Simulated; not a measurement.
diamond-type C, (110) cell, strained to BN -1.0% (held in plane at the lattice of BN strained by -1 %): strain +0.47 and +0.47 % in plane, -0.06 % along the normal after relaxing.

```yaml
crystal:
  lattice:
    - [2.53741, 0.00000, 0.00000]
    - [0.00000, 3.58846, 0.00000]
    - [0.00000, 0.00000, 2.52393]
  atoms:
    - { symbol: C, position: [0.00000, 0.00005, 0.00000] }
    - { symbol: C, position: [0.50000, 0.24995, 0.00000] }
    - { symbol: C, position: [0.50000, 0.50005, 0.50000] }
    - { symbol: C, position: [0.00000, 0.74995, 0.50000] }
```

Methods: PBE (plane waves to 420 eV, PAW); r2SCAN (plane waves to 500 eV, PAW); HSE06 (plane waves to 420 eV, PAW). Geometries and values that name no level are of the first. Scalar-relativistic, without spin–orbit coupling; PBE gaps are too small against experiment. Its k-point mesh 12×9×12, Fermi–Dirac width 0.01 eV. HSE06 ran on meshes of its own (8×6×8); its edges and gaps are taken over the mesh and over extra points off it, mostly where PBE has its edges.

All levels ran on one geometry.

```tsv
level	mesh	gap (eV)	valence edge over the mean potential (eV)	conduction edge (eV)
PBE	12×9×12	4.07	11.00	15.07
r2SCAN	12×9×12	4.28	10.97	15.25
HSE06	8×6×8	___	___	___
```

Problem. What belongs in the gaps?

Solution. 
- HSE06, gap (eV): 5.22
- HSE06, valence edge over the mean potential (eV): 10.38
- HSE06, conduction edge (eV): 15.59
